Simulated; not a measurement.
Functionals compared on the (110) surface of CoAl in a 2x2 cell (cut with top plane Al + Co), in the program (plane waves, PAW). The structure was relaxed with PBE; the other rows are single points on it. Cutoff 420 eV (500 eV for r2SCAN).

Set-up: 32 atoms, 6.2 Å thick at the start (thin: gaps and levels are the slab's own); mesh 5x4x1; 0.1 eV smearing; dipole correction on; 16 atoms held, the rest relaxed; symmetry of the start imposed; no spin (magnetic order not tried), no spin-orbit, no U. These notes are the PBE run's.

```tsv
functional	work function of the top face (eV)	rough cost of the single point
PBE	4.84	–
RPBE	(withheld)	about 5 core-minutes (a rough figure)
r2SCAN	4.89	about 9 core-minutes (a rough figure)
```

**Question.** Fill in the missing entries.

**Answer.** 
- RPBE, work function of the top face (eV): 4.73

The program is a code for electronic structure.
